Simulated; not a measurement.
## A computed series for AlN: response to strain

Start from AlN in the zinc blende structure (space group F-43m, No. 216; a = 4.378 Å). Axes: x, y, z lie along the cube axes.

Strains are applied to the cell, with its other strains held at zero, and any free atomic positions relax.

Computed with Kohn–Sham DFT with the PBEsol functional, run with PAW and 420 eV plane waves, spin-orbit coupling left out.

Notes on the quantities. pressure: mean of the normal stresses, compression positive.

```tsv
variant	electron mass	shortest interatomic distance	gap character	pressure
base	0.52 mₑ along k, 0.32 mₑ across (at X)	3.582 bohr	–	-0.1 kbar
uniaxial strain ε_zz = −3.00 %	0.49 mₑ along k, 0.33 mₑ across (at X)	3.547 bohr	indirect, Γ → M	63.8 kbar
uniaxial strain ε_zz = −2.50 %	0.49 mₑ along k, 0.33 mₑ across (at X)	3.553 bohr	indirect, Γ → M	52.6 kbar
uniaxial strain ε_zz = −2.00 %	0.50 mₑ along k, 0.33 mₑ across (at X)	3.558 bohr	indirect, Γ → M	41.6 kbar
uniaxial strain ε_zz = −1.00 %	0.51 mₑ along k, 0.32 mₑ across (at X)	3.570 bohr	indirect, Γ → M	20.4 kbar
uniaxial strain ε_zz = −0.50 %	0.51 mₑ along k, 0.32 mₑ across (at X)	3.576 bohr	indirect, Γ → M	10.0 kbar
uniaxial strain ε_zz = +0.50 %	0.52 mₑ along k, 0.32 mₑ across (at X)	3.588 bohr	indirect, Γ → X	-10.0 kbar
uniaxial strain ε_zz = +1.00 %	0.51 mₑ along k, 0.32 mₑ across (at X)	3.594 bohr	indirect, Γ → X	-19.7 kbar
uniaxial strain ε_zz = +1.50 %	0.52 mₑ along k, 0.32 mₑ across (at X)	3.600 bohr	indirect, Γ → X	-29.2 kbar
uniaxial strain ε_zz = +2.00 %	0.52 mₑ along k, 0.32 mₑ across (at X)	3.606 bohr	indirect, Γ → X	-38.5 kbar
```

Masses are band curvatures over ±0.01 Å⁻¹ around the edge; steps of 0.01 mₑ between neighbouring rows are within their scatter. Along k means along the line from Γ to the band edge. Stability against distortions was not tested. This is not the structure that AlN has at room temperature and ambient pressure. k-point labels in the gap column follow each cell's own Brillouin zone. The masses keep the cubic label X throughout: under compression along z, that edge is the point called M in the gap column. At +1.50 % and +2.00 % the valence band's top lies slightly off Γ, about 2 meV above the level there.
